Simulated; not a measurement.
The starting structures come from a database of crystals and need not be the phases stable at ambient conditions.

 Where the default PAW files enter, the runs use the earlier of the program's two default sets.

Given:

```
CELL_PARAMETERS angstrom
      5.28485     0.00000     0.00000
     -2.64242     5.08043     0.00000
      2.64242     1.37437     4.36559
ATOMIC_POSITIONS crystal
  Li 0.27562 0.91343 0.36219
  Li 0.72438 0.08657 0.63781
  Nb 0.71121 0.56681 0.14440
  Nb 0.28879 0.43319 0.85560
  O  0.22175 0.26759 0.21609
  O  0.77825 0.73241 0.78391
  O  0.48368 0.26759 0.56216
  O  0.51632 0.73241 0.43784
  O  0.82975 0.26759 0.95416
  O  0.17025 0.73241 0.04584
```

Space group of this cell: R-3. The cell is taken as given; by r2SCAN its mean pressure is -8.9 GPa.

Computed with r2SCAN (plane waves, PAW).

The current runs along the normal of the first two printed vectors; no spin-orbit coupling. Scaled by the factor s: all lengths (ions clamped). The meshes follow the cell: 8×8×8 and 8×6 across at s = 0.98, 8×8×8 and 6×6 across at s = 1.00, 8×8×8 and 6×6 across at s = 1.02.

```json
[
 {"s": "0.98", "mean pressure (GPa)": "2.5", "band gap (eV)": "?"},
 {"s": "1.00", "mean pressure (GPa)": "-8.9", "band gap (eV)": "4.23"},
 {"s": "1.02", "mean pressure (GPa)": "-17.3", "band gap (eV)": "3.94"}
]
```

Task: Take the slope of the band gap against ln s from the two given rows, extrapolate to s = 0.98, and say what the run there gives.

Result: Slope = (3.94 − 4.23) / ln 1.02 = -14.6 eV. The line gives 4.23 + (-14.6) × ln 0.98 = 4.53 eV. The run gives 4.51 eV, on the line to within the rounding of the given gaps.
